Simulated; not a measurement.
Substrate model: wurtzite AlN(10-10), 3x2 cell, 3 double layers, lowest double layer fixed; cell 9.3 x 10.0 Å; about 6 Å thick over its heavy atoms, 24 atoms held. All values below come from PBE-D3(BJ) (plane waves to 420 eV, PAW). Sampling: 1x1x1 k points. The slab states were run without spin polarisation. Slab thickness, cell and mesh are as stated and are not converged limits. No zero-point or entropy terms are included. Relaxed states are local minima reached from one prepared geometry each.

One GeH4 a cell is brought to wurtzite AlN(10-10). Relaxed result near the molecule:

```
atom    x (Å)  y (Å)   z (Å)
------  -----  -----  ------
N(3)    1.562  4.340   6.359
N(24)   3.114  1.859   7.220
N(27)   4.665  4.340   6.359
N(36)   3.115  6.839   7.219
Al(37)  3.113  5.060   7.059
N(60)   6.221  6.839   7.227
Ge(a0)  3.291  5.326  10.053
H(a1)   3.073  4.305   8.858
H(a2)   2.073  6.241  10.110
H(a3)   4.620  6.037   9.809
H(a4)   3.357  4.365  11.257
```

What is the adsorption energy against the free GeH4 and the slab before, and how much of it is dispersion?

-0.57 eV (negative: bound); the D3 term gives -0.34 eV of it. Its closest contact to the surface is H(a1) to Al(37) at 1.95 Å.
